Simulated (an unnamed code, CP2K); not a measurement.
A CP2K input for a self-consistent single point of RbSr3 (I4/mmm, 4 atoms in the cell) (DFT LDA (Pade form), GPW, DZVP-MOLOPT-SR-GTH basis, GTH-PADE potentials (GTH_POTENTIALS)):

```
&GLOBAL
  PROJECT bulk
  RUN_TYPE ENERGY_FORCE
  PRINT_LEVEL LOW
&END GLOBAL
&FORCE_EVAL
  METHOD Quickstep
  STRESS_TENSOR ANALYTICAL
  &DFT
    BASIS_SET_FILE_NAME BASIS_MOLOPT
    POTENTIAL_FILE_NAME GTH_POTENTIALS
    &QS
      METHOD GPW
      EPS_DEFAULT 1E-10
    &END QS
    &MGRID
      CUTOFF 500
      REL_CUTOFF 50
      NGRIDS 5
    &END MGRID
    &SCF
      SCF_GUESS ATOMIC
      EPS_SCF 1E-7
      MAX_SCF 100
      ADDED_MOS 7
      &DIAGONALIZATION
        ALGORITHM STANDARD
      &END DIAGONALIZATION
      &MIXING
        METHOD BROYDEN_MIXING
        ALPHA 0.3
        NBUFFER 10
        BETA 1
      &END MIXING
      &SMEAR ON
        METHOD FERMI_DIRAC
        ELECTRONIC_TEMPERATURE [K] 1160.45
      &END SMEAR
    &END SCF
    &KPOINTS
      SCHEME MONKHORST-PACK 5 5 5
    &END KPOINTS
    &XC
      &XC_FUNCTIONAL PADE
      &END XC_FUNCTIONAL
    &END XC
    &PRINT
      &MO
        EIGENVALUES T
        OCCUPATION_NUMBERS T
        NDIGITS 8
        FILENAME mo
        &EACH
          QS_SCF 0
        &END EACH
        ADD_LAST NUMERIC
      &END MO
      &MULLIKEN OFF
      &END MULLIKEN
    &END PRINT
  &END DFT
  &SUBSYS
    &CELL
      A 7.73030900 0.00000000 0.00000000
      B 2.78762500 7.21018900 0.00000000
      C -5.25896700 -3.60509400 4.37083900
      PERIODIC XYZ
    &END CELL
    &COORD
      SCALED
      Rb       0.00000000     0.00000000     0.00000000
      Sr       0.75000000     0.25000000     0.50000000
      Sr       0.25000000     0.75000000     0.50000000
      Sr       0.50000000     0.50000000     0.00000000
    &END COORD
    &KIND Rb
      BASIS_SET DZVP-MOLOPT-SR-GTH-q9
      POTENTIAL GTH-PADE-q9
    &END KIND
    &KIND Sr
      BASIS_SET DZVP-MOLOPT-SR-GTH-q10
      POTENTIAL GTH-PADE-q10
    &END KIND
  &END SUBSYS
  &PRINT
    &FORCES ON
    &END FORCES
    &STRESS_TENSOR ON
    &END STRESS_TENSOR
  &END PRINT
&END FORCE_EVAL
```

Question: Translate this input to the unnamed code.

Answer: One input that does it (others would too):

Unnamed-code input:
```yaml
crystal:
  lattice:
    - [-3.09065000, 3.09065000, 6.37600500]
    - [3.09065000, -3.09065000, 6.37600500]
    - [3.09065000, 3.09065000, -6.37600500]
  atoms:
    - { symbol: Rb, position: [0.00000000, 0.00000000, 0.00000000] }
    - { symbol: Sr, position: [0.75000000, 0.25000000, 0.50000000] }
    - { symbol: Sr, position: [0.25000000, 0.75000000, 0.50000000] }
    - { symbol: Sr, position: [0.50000000, 0.50000000, 0.00000000] }
basis:
  ecutwfc: 420.0
kpoints:
  mp_grid: { grid: [5, 5, 5] }
hamiltonian:
  xc: lda
  pseudopotentials: { paw: { folder: ./paw }, kind: paw }
scf:
  occupations: { method: fermi_dirac, width: 0.1 }
output:
  forces: true
  eigenvalues: true
  stress: true
```

Basis settings and potentials, where a program has them, do not carry over. This input uses DFT, LDA (PW92), plane waves, PAW files made with PBE. LDA parametrisations can differ slightly between programs. Both were run: pressure -0.85 GPa in CP2K and -1.04 in the unnamed code. The unnamed code's pressure is the one without its finite-basis correction.

On CP2K: the starting cell comes from a database of computed structures (which also holds hypothetical and non-ambient phases and stackings), without a prior relaxation at this level. Values carry the incompleteness of an atom-centred basis.

On the unnamed code: the starting cell comes from a database of computed structures (which also holds hypothetical and non-ambient phases and stackings), without a prior relaxation at this level.
